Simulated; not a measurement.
Take CeO2 in the CdI2 type structure (space group P-3m1, No. 164; a = 3.602 Å, c = 4.523 Å; a hypothetical phase, not in the database extracts checked) as the base.

(Cell as relaxed with PBE-D3(BJ).)

Levels (PAW, earlier PAW set): PBE-D3(BJ) (420 eV, scalar-relativistic without spin-orbit coupling); PBEsol-D3(BJ) (420 eV, no spin-orbit coupling).

Each level relaxes its own structure.

| quantity | PBE-D3(BJ) | PBEsol-D3(BJ) |
|---|---|---|
| volume per atom | 16.94 Å³ | 15.92 Å³ |
| lattice parameter a | 3.602 Å | 3.568 Å |
| lattice parameter c | 4.523 Å | 4.332 Å |
| band gap | 2.23 eV | 2.27 eV |
| gap character | indirect, A–L (69 % along) → A | indirect, k = (0, 0.364, -1/2) in the run's primitive reciprocal basis (by symmetry a point on A–L) → A |

PBE-D3(BJ)'s volume per atom lies 1.02 Å³ above PBEsol-D3(BJ)'s (6.4 %); PBE-D3(BJ)'s lattice parameter a lies 0.034 Å above PBEsol-D3(BJ)'s (0.9 %); PBE-D3(BJ)'s lattice parameter c lies 0.191 Å above PBEsol-D3(BJ)'s (4.4 %); PBE-D3(BJ)'s band gap lies 0.04 eV below PBEsol-D3(BJ)'s; they agree on the gap character, indirect from a point on the A–L line to A, and the small shift along the line is within the spacing of the k-points sampled. Neither level is exact; PBEsol-D3(BJ) is the comparison here, not a measurement.

No phonon test of stability was made. The final runs are not spin-polarised, as suits Ce4+ with its empty 4f shell.
